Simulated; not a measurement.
Start of a relaxation of (GaN)1/(ZnO)5 wurtzite (11-20) superlattice on GaN:

```yaml
crystal:
  lattice:
    - [5.57390, 0.00000, 0.00000]
    - [0.00000, 5.24372, 0.00000]
    - [0.00000, 0.00000, 9.92843]
  atoms:
    - { symbol: Ga, position: [0.00000, 0.00000, 0.00000] }
    - { symbol: N, position: [0.00000, 0.37600, 0.00000] }
    - { symbol: Ga, position: [0.66667, 0.50000, 0.00000] }
    - { symbol: N, position: [0.66667, 0.87600, 0.00000] }
    - { symbol: Zn, position: [0.50000, 0.00000, 0.16483] }
    - { symbol: O, position: [0.50000, 0.37600, 0.16483] }
    - { symbol: Zn, position: [0.16667, 0.50000, 0.16483] }
    - { symbol: O, position: [0.16667, 0.87600, 0.16483] }
    - { symbol: Zn, position: [0.00000, 0.00000, 0.33241] }
    - { symbol: O, position: [0.00000, 0.37600, 0.33241] }
    - { symbol: Zn, position: [0.66667, 0.50000, 0.33241] }
    - { symbol: O, position: [0.66667, 0.87600, 0.33241] }
    - { symbol: Zn, position: [0.50000, 0.00000, 0.50000] }
    - { symbol: O, position: [0.50000, 0.37600, 0.50000] }
    - { symbol: Zn, position: [0.16667, 0.50000, 0.50000] }
    - { symbol: O, position: [0.16667, 0.87600, 0.50000] }
    - { symbol: Zn, position: [0.00000, 0.00000, 0.66759] }
    - { symbol: O, position: [0.00000, 0.37600, 0.66759] }
    - { symbol: Zn, position: [0.66667, 0.50000, 0.66759] }
    - { symbol: O, position: [0.66667, 0.87600, 0.66759] }
    - { symbol: Zn, position: [0.50000, 0.00000, 0.83517] }
    - { symbol: O, position: [0.50000, 0.37600, 0.83517] }
    - { symbol: Zn, position: [0.16667, 0.50000, 0.83517] }
    - { symbol: O, position: [0.16667, 0.87600, 0.83517] }
```

Level of theory: PBE (plane waves to 420 eV, PAW). Scalar-relativistic, without spin–orbit coupling. Its k-point mesh 4×5×3, Fermi–Dirac width 0.01 eV.

Held fixed: cell quantities a, b, angles; free forces relaxed under 0.02 eV/Å.

What does it relax into, and how much energy is released?

The energy falls by 0.392 eV, and the end has space group Pmc2_1, which the start had and the run cannot lower.

```yaml
crystal:
  lattice:
    - [5.57390, 0.00000, 0.00000]
    - [0.00000, 5.24372, 0.00000]
    - [0.00000, 0.00000, 9.93207]
  atoms:
    - { symbol: Ga, position: [0.99073, 0.99761, 0.00000] }
    - { symbol: N, position: [0.99253, 0.36024, 0.00000] }
    - { symbol: Ga, position: [0.67593, 0.49761, 0.00000] }
    - { symbol: N, position: [0.67414, 0.86024, 0.00000] }
    - { symbol: Zn, position: [0.50757, 0.99116, 0.15995] }
    - { symbol: O, position: [0.50750, 0.38157, 0.16056] }
    - { symbol: Zn, position: [0.15910, 0.49116, 0.15995] }
    - { symbol: O, position: [0.15917, 0.88157, 0.16056] }
    - { symbol: Zn, position: [0.99947, 0.00123, 0.33209] }
    - { symbol: O, position: [0.00672, 0.38236, 0.33342] }
    - { symbol: Zn, position: [0.66719, 0.50123, 0.33209] }
    - { symbol: O, position: [0.65994, 0.88236, 0.33342] }
    - { symbol: Zn, position: [0.49993, 0.00211, 0.50000] }
    - { symbol: O, position: [0.50617, 0.38342, 0.50000] }
    - { symbol: Zn, position: [0.16674, 0.50211, 0.50000] }
    - { symbol: O, position: [0.16050, 0.88342, 0.50000] }
    - { symbol: Zn, position: [0.99947, 0.00123, 0.66791] }
    - { symbol: O, position: [0.00672, 0.38236, 0.66658] }
    - { symbol: Zn, position: [0.66719, 0.50123, 0.66791] }
    - { symbol: O, position: [0.65994, 0.88236, 0.66658] }
    - { symbol: Zn, position: [0.50757, 0.99116, 0.84005] }
    - { symbol: O, position: [0.50750, 0.38157, 0.83944] }
    - { symbol: Zn, position: [0.15910, 0.49116, 0.84005] }
    - { symbol: O, position: [0.15917, 0.88157, 0.83944] }
```
